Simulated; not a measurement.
Results of LDA (PAW) for CsCl-type AuZn (cubic form, which distorts at low temperature).

Numerical settings: plane-wave cutoff 520 eV, 20×20×20 k mesh, Fermi–Dirac smearing of a width set by the program, scalar-relativistic PAW data made under PBE.

Cell (relaxed at this level):

AuZn is taken in the cubic space group Pm-3m (No. 221), the CsCl type structure, Pearson symbol cP2. Conventional cell: a = b = c = 3.096 Å, α = β = γ = 90.00°. Zn on 1b is coordinated by 8 Au at 2.681 Å and 6 Zn at 3.096 Å. Au on 1a is coordinated by 8 Zn at 2.681 Å and 6 Au at 3.096 Å. (Neighbours: up to the widest gap in distance over summed covalent radii, below 1.35, at either atom.)

**Question.** Estimate the Young modulus, elastic constant C44, Voigt–Reuss–Hill shear modulus (Hill average), Poisson ratio, elastic constant C12 and elastic constant C11 that the calculation returns.

**Answer.** 
- Young modulus = 64.0 GPa
- elastic constant C44 = 58.7 GPa
- Voigt–Reuss–Hill shear modulus (Hill average) = 22.4 GPa
- Poisson ratio = 0.433
- elastic constant C12 = 156 GPa
- elastic constant C11 = 163 GPa

Note: symmetry holds this phase in the static calculation, where it need not be a minimum.

Elastic constants are with the ions relaxed.

Spin–orbit coupling is not included; it can shift volumes and moduli of such heavy elements.
